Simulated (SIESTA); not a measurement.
SIESTA is run on Ca2Bi (I4/mmm, 6 atoms in the cell), and the run fails. The aim is a self-consistent single point with DFT, LDA PW92, numerical atomic orbitals DZP, PseudoDojo LDA standard norm-conserving potentials (rewritten from UPF to PSML).

Cell that was meant: a = 8.6978 Å, b = 8.6978 Å, c = 8.6978 Å, α = 149.31°, β = 149.31°, γ = 43.96°.

Part of the input:

```
OccupationFunction           MP
OccupationMPOrder            1
ElectronicTemperature        200.0 meV
Spin                         spin-orbit
%block DM.InitSpin
  1 0.00 0.00 0.00
  2 0.00 0.00 0.00
  3 0.00 0.00 0.00
  4 0.00 0.00 0.00
  5 0.00 0.00 0.00
  6 0.00 0.00 0.00
%endblock DM.InitSpin

MaxSCFIterations             150
SCF.Mixer.Method             Pulay
```

The program printed (abridged):

```
reinit: Reading from file input.fdf

reinit: System Name: Ca2Bi
reinit: System Label: ca2bi

NOTE on units for spin output:
{S} is the spin magnetic moment, in units of the Bohr magneton,
assuming a g-factor for the electron spin of exactly 2.
The spin magnetic moment is then numerically equal to the charge inbalance,
in units of electrons, between the spin-up and -down channels.

Reading KB projs from Ca psml data
The PSML file does not contain lj projs

Stopping Program from Node:    0
Stopping Program from Node:    0
```

Problem. From the messages shown, name the fault and mend the input.

Solution. The fault is spin-orbit coupling with scalar-relativistic potentials; here the program stops on it instead of giving results. To fix it, use fully relativistic potentials, or drop the coupling. The program stopped before any SCF iteration.

The sound input it was made from differs as follows (other fixes are possible):
```diff
-Spin                         spin-orbit
-%block DM.InitSpin
-  1 0.00 0.00 0.00
-  2 0.00 0.00 0.00
-  3 0.00 0.00 0.00
-  4 0.00 0.00 0.00
-  5 0.00 0.00 0.00
-  6 0.00 0.00 0.00
-%endblock DM.InitSpin
```

With that input, the run converged in 9 iterations: free energy E − TS -8648.6738 eV; top of the valence band (on the code's own zero) -3.69 eV; gap on the k-point mesh 0.32 eV; pressure 12.71 GPa; largest force (vector length) 0.841 eV/Å (DFT, LDA PW92, numerical atomic orbitals DZP, PseudoDojo LDA standard norm-conserving potentials (rewritten from UPF to PSML)).

On the sound input: the starting cell comes from a database of published, mostly measured structures (it also holds non-ambient and calculated ones), without a prior relaxation at this level. Its lattice was rescaled by a random factor within 2.5 % of one. Spin-orbit coupling is off. Values carry the incompleteness of an atom-centred basis. The basis of the calcium atoms lacks their empty d shell, which can raise both the gap and the pressure well above their converged values. With a pressure of about 13 GPa the cell is away from its equilibrium volume at this level.
